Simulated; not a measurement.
**PbTe, thickness series**

The parent structure is PbTe in the rock salt structure (space group Fm-3m, No. 225; a = 6.569 Å). Axes: x, y, z lie along the cube axes.

Free-standing slabs (2 atom(s) a layer) normal to the z axis with 15 Å of vacuum; in-plane cell held at bulk.

The values are results of DFT with PBE, PAW potentials and a 420 eV plane-wave cutoff, no spin-orbit coupling, earlier PAW set, not measurements.

Notes on the quantities. layer's space group: with vacuum; excess energy per area of both faces: slab less bulk energy over the cell's area: twice a surface energy.

```csv
change,gap character,band gap,layer's space group,excess energy per area of both faces
base,–,0.83 eV,–,–
1 layer,direct at X,0.50 eV,P4/mmm (No. 123),–
2 layers,"direct at k = (0, 0.429, 0) in the run's primitive reciprocal basis",1.28 eV,P4/nmm (No. 129),0.22 J/m²
3 layers,direct at X,0.90 eV,P4/mmm (No. 123),0.39 J/m²
4 layers,"direct at k = (0, 0.429, 0) in the run's primitive reciprocal basis",1.19 eV,P4/nmm (No. 129),0.28 J/m²
5 layers,direct at X,0.91 eV,P4/mmm (No. 123),0.34 J/m²
6 layers,"indirect, k = (0, 0.429, 0) in the run's primitive reciprocal basis → X",1.09 eV,P4/nmm (No. 129),0.30 J/m²
7 layers,direct at X,0.90 eV,P4/mmm (No. 123),0.32 J/m²
```

Slab and bulk use different k-meshes, which limits the precision of the excess energy. With Pb and Te present, leaving out spin-orbit coupling can change the band edges. No phonon test of stability was made. k-point labels follow each cell's own Brillouin zone.
